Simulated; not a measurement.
TlBr under load, in a rocksalt-like structure stretched along [111] (space group R-3m, six nearest Br around each Tl), not the CsCl type of ordinary TlBr, r2SCAN+D4 with spin-orbit coupling, rigid bands. Condition of this run: uniaxial stress along [111] of -1 GPa (compression positive) (the target of the relaxation). Band gap 1.79 eV, N_c = 1.56e19 cm⁻³ and N_v = 6.81e18 cm⁻³ at 300 K, conductivity masses of 0.340 mₑ (electrons) and 0.430 mₑ (holes). Take k_BT = 0.02585 eV.

Problem. A film of it is 8 nm thick. Estimate the confinement energies in an infinite well.

Solution. ħ²π²/(2m t²) = 0.376 eV·nm²/(m/mₑ × t²) gives 17.3 meV for electrons and 13.7 meV for holes, so the gap would widen to about 1.82 eV. Finite barriers and nonparabolic bands lower this, and with several valleys or bands the heaviest mass along the normal sets the lowest level, not this average.

Problem. Find the intrinsic carrier density and the intrinsic Fermi level.

Solution. n_i = √(N_c N_v) exp(−E_g/2k_BT) = 1.03e19 × exp(−34.62) = 9.5e3 cm⁻³. The level lies (k_BT/2) ln(N_v/N_c) = -11 meV from mid-gap (positive towards the conduction band). Each 0.1 eV added to the gap lowers n_i by a factor of 6.9.

Problem. What built-in voltage has an abrupt junction with N_A = 1e16 and N_D = 1e18 cm⁻³, all dopants ionised?

Solution. V_bi = E_g/e − (k_BT/e) ln(N_c N_v/(N_A N_D)) = 1.79 − 0.02585 × 9.27 = 1.55 V, for the computed gap.

Rigid bands with the computed gap; masses take one relaxation time for all states. Geometry: cell and atoms relaxed with r2SCAN+D4.
